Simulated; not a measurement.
Functionals compared on the (11-20) surface of wurtzite BeO in its 1x1 cell (cut with top plane 2 Be + 2 O, bottom plane 2 Be + 2 O), outermost plane spacing 1.36 Å in the ideal cut, in the program (plane waves, PAW). The structure was relaxed with PBE; the other rows are single points on it, each with its references at the same level. Cutoff 420 eV (500 eV for r2SCAN). Ionisation potential less electron affinity is the bulk band gap; PBE's edges come from a band calculation, the others move with the bulk's levels on the slab's mesh. HSE06 used the coarser mesh 4x3x1.

Model: 36-atom slab, Be18O18, 10.8 Å thick at the start, 6x6x1 mesh, Fermi-Dirac 0.025 eV, dipole correction, all atoms relaxed; symmetry of the start imposed; no spin, no spin-orbit, no U. These notes are the PBE run's.

A dash marks a value that is undefined for that row or was read on another mesh.

| functional | surface energy (J/m²) | ionisation potential (eV) | electron affinity (eV) | gap of the slab on its k-mesh (eV) | highest filled level below the top vacuum level (eV) | rough cost of the single point |
|---|---|---|---|---|---|---|
| PBE | 1.34 | 7.34 | -0.11 | 6.07 | 7.35 | – |
| LDA | 1.72 | 7.68 | 0.30 | 6.11 | 7.69 | very roughly 60 core-seconds |
| PBEsol | 1.54 | 7.38 | 0.09 | 6.11 | 7.39 | about 70 core-seconds (a rough figure) |
| RPBE | 1.13 | 7.20 | -0.35 | 6.00 | 7.21 | about 70 core-seconds (a rough figure) |
| r2SCAN | 1.58 | 7.71 | -0.58 | 6.83 | 7.72 | roughly 2.4 core-minutes |
| HSE06 | 1.43 | 8.48 | -0.83 | – | – | very roughly 7 core-minutes |

The program is a first-principles code.
